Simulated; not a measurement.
hcp Y (1 1 0) on B4C (1 0 0) (film strained to the substrate, started from cuts of the bulks and a machine-learned relaxation; slabs B98C27 and Y20, which can lie off the formulas; boron carbide is idealised)

A periodic stack without vacuum, hcp Y (1 1 0) on B4C (1 0 0) (film strained to the substrate, started from cuts of the bulks and a machine-learned relaxation; slabs B98C27 and Y20, which can lie off the formulas; boron carbide is idealised): substrate slab B98C27, film Y20, surface cells [[0, 1], [-1, 0]] and [[0, 2], [-1, 0]], film strained by -4.4 and -0.6 %, outermost planes BC/BC and Y/Y as cut, which need not be the usual terminations and can put a slab off its formula.

The start was prepared with a machine-learned potential, and the result is one local minimum, with the in-plane cell held and forces under 0.04 eV/Å; the film can end far from its bulk form.

Computed with PBE (plane waves to 420 eV, PAW). No spin–orbit coupling; the runs are not spin-polarised; PBE gaps are too small against experiment. Its k-point mesh 2×5×1, Fermi–Dirac width 0.05 eV.

```
Item                                                                                       Value
------------------------------------------------------------------------------  ----------------
interface area                                                                           68.3 Å²
period                                                                                   22.65 Å
heights between the nearest atoms of the two slabs at the two interfaces        -0.61 and 0.10 Å
B–Y contacts across the interfaces within 1.22 times the sum of covalent radii   66, mean 2.79 Å
C–Y contacts across the interfaces within 1.22 times the sum of covalent radii   24, mean 2.72 Å
```

```xyz
145
Lattice="12.1065 0.0002 0.3747 0.0017 5.6421 -0.0445 3.7808 -2.0547 22.7968" Properties=species:S:1:pos:R:3 pbc="T T T"
B      3.8978    -0.2494     3.8331
B     12.6434     2.6297     2.4257
B      3.8948     3.9366     1.3383
B      3.9324     1.1255     1.3464
B      9.5901     2.4777     1.9113
B      6.9372     3.3215     1.2412
B      6.9296     1.6446     1.2289
C      3.4704     2.5256     0.6786
C      0.8806     2.6207     0.4157
C      2.1607     2.4429     0.3913
B      7.9119     2.4786     2.4110
B      4.5851     5.3390     0.4429
B      4.5584     1.1525     3.0095
B      4.5380     3.9543     2.9937
B     10.9395     2.5904     3.0233
B      1.6019     1.7224     3.2208
B      1.5596     3.5193     3.2170
C      7.5356     2.5371     4.0106
C      4.8819     2.5646     3.8210
C      6.2152     2.5538     3.9313
B     10.1614     6.7895     0.8083
B      8.5935    -0.3094     3.8790
B     12.0745     1.1825     3.2334
B      8.5695     3.8402     1.5635
B     11.9409     4.0644     3.2779
B      8.4930     1.0574     1.6129
B      2.8919     5.3691     1.1182
B      5.6066    -0.2779     3.2864
B      2.8580     0.6720     2.6944
B      5.6063     4.4201     1.6378
B      2.8406     4.4945     2.6744
B      5.6100     0.6033     1.6577
C     11.5673    -0.1899     2.6903
C      8.9580    -0.3748     2.2466
C     10.4138     0.0930     1.9773
B      3.7694     2.6071     8.7232
B     12.5198    -0.2180     7.3254
B      3.8320     1.1710     6.2660
B     12.5896     4.0067     4.9082
B      3.8421     4.0093     6.2448
B     12.6130     1.1956     4.8993
B      6.8726    -0.2752     4.4694
B      9.5545    -0.2426     6.6666
B      6.8125     0.6547     6.0592
B      9.5937     4.4711     5.0561
B      6.8132     4.4852     6.0363
B      9.6072     0.6437     5.0583
C      3.4950    -0.2379     5.4452
C     12.9365    -0.2130     5.7236
C      2.1579    -0.2308     5.4023
B      7.8414    -0.2387     7.2078
B      4.4866     2.5790     5.4510
B      7.9160     3.9666     4.7351
B      4.4209     4.0171     7.9044
B      7.9220     1.1223     4.7417
B      4.4139     1.1813     7.9251
B     10.7993    -0.2235     7.8509
B      1.5438     2.6104     4.7997
B     10.8904     3.4899     4.5767
B      1.4368     4.5256     8.0572
B     10.9125     1.6569     4.5585
B      1.4330     0.6891     8.0911
C      7.4122    -0.2184     8.8171
C      4.7476    -0.2138     8.7879
C      6.0823    -0.2158     8.7929
B     11.9276     2.5914     5.7004
B      8.4028     2.5988     8.7968
B     11.8576     4.0179     8.0824
B      8.5015     1.1609     6.3847
B     11.8521     1.1886     8.1085
B      8.4973     3.9835     6.3792
B      2.7816     2.5971     5.9896
B      5.4671     2.5979     8.1786
B      2.7358     3.5178     7.5612
B      5.5224     1.6664     6.5988
B      2.7303     1.6879     7.5747
B      5.5234     3.4997     6.5887
C     11.5028     2.5967     7.3005
C      8.8349     2.5759     7.1969
C     10.1702     2.5862     7.2480
B      3.5311    -0.1749    13.7163
B     12.5463     2.6325    12.0097
B      3.6711     4.0211    11.1616
B     12.4234     1.1874     9.7476
B      3.6716     1.2296    11.1827
B     12.4273     4.0428     9.7217
B      6.6969     2.6073     9.3748
B      9.4415     2.6263    11.4498
B      6.6903     3.5335    10.9749
B      9.4549     1.6964     9.9086
B      6.6898     1.7104    10.9910
B      9.4561     3.5276     9.8894
C      3.3706     2.6188    10.3441
C     12.8396     2.6208    10.3888
C      2.0304     2.6194    10.2155
B      7.7830     2.6339    12.1288
B      4.3359    -0.2025    10.4017
B      7.7419     1.1994     9.6261
B      4.2602     1.2459    12.8569
B      7.7434     4.0178     9.6009
B      4.2608     4.0304    12.8355
B     10.9018     2.6334    12.2773
B      1.3611    -0.2038     9.6964
B     10.7476     0.6940     9.4289
B     13.3401     1.7906    13.2939
B     10.7505     4.5259     9.3968
B     13.3375     3.4903    13.2866
C      7.4074     2.6550    13.7520
C      4.7791     2.6427    13.4750
C      6.0762     2.6455    13.8851
B     11.7354    -0.2005    10.6483
B      9.9143    -0.1580    14.3572
B     11.7905     1.2785    12.7789
B      8.4199     4.0748    11.2144
B     11.7906     3.9967    12.7584
B      8.4171     1.1730    11.2417
B      2.6132    -0.1970    10.9064
B      5.1908    -0.1818    13.1458
B      2.5648     0.7285    12.5283
B      5.3708     4.5346    11.5190
B      2.5654     4.5456    12.5009
B      5.3693     0.7193    11.5499
C     11.3958    -0.1880    12.2805
C      8.8588    -0.1933    11.8661
C      9.9455    -0.1809    12.8219
Y      7.5682    -0.1478    13.6692
Y     12.6976    -0.1641    14.6966
Y      9.8516     2.6632    14.3270
Y      2.8251     2.6520    14.8096
Y      5.0574    -0.1437    15.8478
Y      9.4634    -0.1134    16.7361
Y      7.1930     2.6870    16.3190
Y     12.0029     2.7248    17.1287
Y     14.4149    -0.1338    18.0277
Y      6.7796    -0.1490    18.8863
Y     16.6114     2.6295    18.7910
Y      9.2988     2.7828    19.4217
Y     11.3859    -0.0596    19.1734
Y      3.8276    -0.5379    21.1142
Y     13.4365     2.8476    20.0680
Y      6.3171     2.3206    21.6171
Y      9.0966     0.1122    22.0237
Y     12.5313     0.2926    22.1214
Y     11.1182     3.1882    22.6268
Y     14.8873     1.9797    23.3510
```
